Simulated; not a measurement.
TaF5 adsorbed on different surfaces

These are PBE-D3(BJ) (plane waves to 420 eV, PAW) values and carry that method's errors. Energies are static, against the free molecule and the relaxed surface, one molecule a surface cell, each from one prepared geometry; negative means bound. Cells are small and meshes coarse, so shifts of a tenth of an eV are possible. Spin was allowed only where an open shell was expected (on metallic slabs mostly not); no spin-orbit coupling or Hubbard U.

```
surface                                            adsorption energy (eV)  of which D3 dispersion (eV)
-------------------------------------------------  ----------------------  ---------------------------
Si(111):H with two SH                                               -0.64                        -0.40
alpha-Al2O3(0001), fully hydroxylated                               -1.00                        -0.53
beta-cristobalite SiO2(111) with single silanols                    -1.20                        -0.44
beta-cristobalite SiO2(100) with geminal silanols                   -1.47                        -0.38
```

Q: By what factor does the residence time at 373 K on the strongest binder exceed that on the weakest, for equal prefactors?

A: Residence times go as exp(-E_ads / kT) with kT = 0.0321 eV, so the ratio is exp((1.47 - 0.64) / 0.0321) = about 10^11.2, for beta-cristobalite SiO2(100) with geminal silanols over Si(111):H with two SH.

Here TaF5 is the monomer. The cristobalite slab is an idealised model of a hydroxylated silica surface, not a relaxed bulk phase.
